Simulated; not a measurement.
Starting geometry of a relaxation of a model of amorphous hafnia (Hf40O80), as a machine-learned potential (CHGNet) left it. It is a model cell: composition and starting density were chosen by hand, and all elements were melted together.

```xyz
120
Lattice="11.6104 0.0000 0.0000 0.0000 11.6104 0.0000 0.0000 0.0000 11.6104" Properties=species:S:1:pos:R:3 pbc="T T T"
Hf    10.3310     8.9245     4.1739
Hf     0.2330     3.5898     9.9467
Hf     7.7409    11.0039     4.7673
Hf     3.8770    11.4572     8.9203
Hf     4.4128     1.9725     5.3660
Hf     8.0344    10.5627     1.3526
Hf    11.2193     7.4885     8.9975
Hf     5.4599     7.4478     2.0722
Hf     0.9916     5.2729     3.6229
Hf     2.3652     2.5126     7.6676
Hf     4.3157     5.2176     4.2423
Hf     9.9336     2.3305     7.5516
Hf     1.5003    11.0065     5.8869
Hf     6.5844     1.2148     7.4148
Hf     2.2594     0.8761    11.4780
Hf     4.8975     8.9347     6.2582
Hf    11.5098     9.3845     0.5929
Hf    10.2344     1.4239     0.6397
Hf     6.2924     1.3726    11.2344
Hf     6.9959     7.0778     5.0265
Hf     9.5886    10.4495     7.6091
Hf     4.7851    11.3758     2.0049
Hf     2.8133     8.4964    10.9005
Hf     8.7755     5.3071     2.6059
Hf     3.0177     5.7642     7.9365
Hf     5.0505     6.1411    10.5557
Hf     2.2039     9.6725     2.8943
Hf     6.4656     9.8391     9.8429
Hf     7.9753     7.3213     8.2727
Hf     0.4362     0.0643     8.9830
Hf     6.5444     4.5992     7.3689
Hf    11.4072     6.0341     0.4766
Hf     6.7394     2.1355     3.0419
Hf     8.1328     7.5858    11.6018
Hf     1.8210     7.6970     5.6489
Hf    10.0254     5.7825     5.9639
Hf    10.0350     2.5607     3.9962
Hf     2.8471     4.4006     1.2032
Hf     8.6754     4.2713    10.5647
Hf     1.8494     1.8640     3.2949
O      7.6936     5.3878     9.0684
O      1.9275     8.9903     1.0227
O      1.8622     4.2002     8.7993
O      5.0586     7.3011     4.1932
O     10.2048     7.8771     0.7763
O      4.2329     1.3408     7.5729
O     11.0109     1.5556     2.4416
O      5.7907     2.9313     6.6158
O      2.5066     5.7932     4.9651
O      7.9510     9.4902     8.4087
O      2.1986    10.8646     7.9092
O      6.4916     6.3762     0.4125
O      6.4970     7.7927     9.8630
O      3.2604     6.8796     9.6823
O      2.8222    11.3718     1.4291
O      0.7036     7.7482    10.8402
O     11.0587     9.5219     8.8487
O      2.7911     3.8499     3.2886
O      1.4619    11.4678     3.8696
O      0.0630     6.5435     4.9788
O      5.5459     1.7845     1.4495
O      5.3991     3.2593     4.0417
O      5.0071     5.3074     8.5540
O      3.3194     3.9759     6.6667
O      3.0338     9.6331     5.4989
O      4.3728     5.6420     2.2885
O     10.1562    10.8934     0.6583
O      7.8984     2.7514     7.7045
O      5.1433    10.2491     7.7147
O      3.5766     7.4200     6.7954
O      0.3688     2.1360     8.1896
O      2.2879     1.5401     5.7619
O      9.4016     9.9380     5.6353
O      6.6669    11.4802     2.9102
O      1.1428     6.9094     7.6888
O      6.3528     7.6797     6.9864
O      8.3385     1.3550     4.0856
O      8.0892     3.4494     2.4394
O      7.1085     3.1067    10.7587
O      1.1276     4.4074    11.5778
O      2.2916     1.2409     9.3678
O      5.8355     5.3990     5.6148
O      0.4527     3.3332     3.9782
O      8.1371     0.1510     6.7449
O      6.5861     9.3086     5.0268
O      8.1615     0.9570     0.6439
O      4.2350     7.5798     0.3259
O      3.8494     1.0976     3.5541
O      9.4162     4.4783     4.4138
O      4.1532     4.5940    11.3473
O      4.3424     9.4850     2.5192
O      8.0221     5.8631     6.5278
O      9.2518     7.4853     9.8770
O      7.0820     6.2628     3.0855
O     10.4095     1.8201     5.6932
O      1.2591    10.7074    10.7443
O      6.0522    10.9466     0.3681
O     10.0550     3.3527     0.2643
O      4.2080     9.7860    10.1357
O      8.0299     9.6502    11.0880
O      9.9688     0.4800     8.8022
O      2.0985     7.9197     3.6874
O      8.9993     5.6838     0.5144
O      6.3486     0.3492     9.3413
O      0.0218     9.4164     2.6160
O      0.4216     9.2472     5.3910
O      1.5954     5.9157     1.7820
O      8.9483    10.1514     3.2010
O     10.5060     4.2510     7.0150
O      4.2019     0.9555    10.8104
O     11.4839    11.3154     6.9807
O      5.9207     0.6214     5.4813
O      9.0905     7.2906     4.4379
O      9.9052     7.3272     7.3933
O      2.2078     2.3359     1.3275
O      7.1721     8.6143     1.6039
O      0.2456     1.5590    10.9093
O     10.8196     5.5598     2.4046
O      9.9122     3.2446     9.4070
O     10.9832     5.5284    10.0999
```

The numbers are results of PBE, scalar-relativistic without spin-orbit coupling (plane waves to 420 eV, PAW), not measurements. Sampling: the zone centre alone; Fermi-Dirac width 0.02 eV; no spin polarisation. The cell may change its shape at fixed volume.

Cut-offs for bonds: Hf-Hf 3.34 Å, Hf-O 2.78 Å, O-O 1.58 Å. Two cations that share two anions don't count as bonded, nor two that share one unless they lie closer than Hf-Hf 3.25 Å.

Problem. What does the relaxation do?

Solution. The energy falls by 17 meV/atom in 28 steps, and the largest force component goes from 0.53 to 0.014 eV/Å. The run converged. Stress components of up to 2.4 GPa stay. Mean coordination at one set of cut-offs (metal atoms count anions alone where O, N, F or Cl are present): Hf 6.33 to 6.45, O 3.16 to 3.23.

Problem. Which 12 atoms move most, and how (Å, apart from the cell's own change and a common shift)?

Solution. 
```csv
atom,dx,dy,dz
O45,-0.59,0.76,0.21
O52,0.48,-0.51,-0.53
O64,0.21,-0.47,-0.63
O98,0.36,0.41,-0.06
Hf26,0.36,-0.28,-0.28
O112,-0.21,-0.44,0.17
O78,0.47,0.04,0.01
O103,0.32,0.28,0.20
O48,0.24,-0.24,-0.31
O80,0.32,-0.04,-0.32
O86,-0.05,0.17,0.39
O41,-0.42,-0.05,-0.03
```
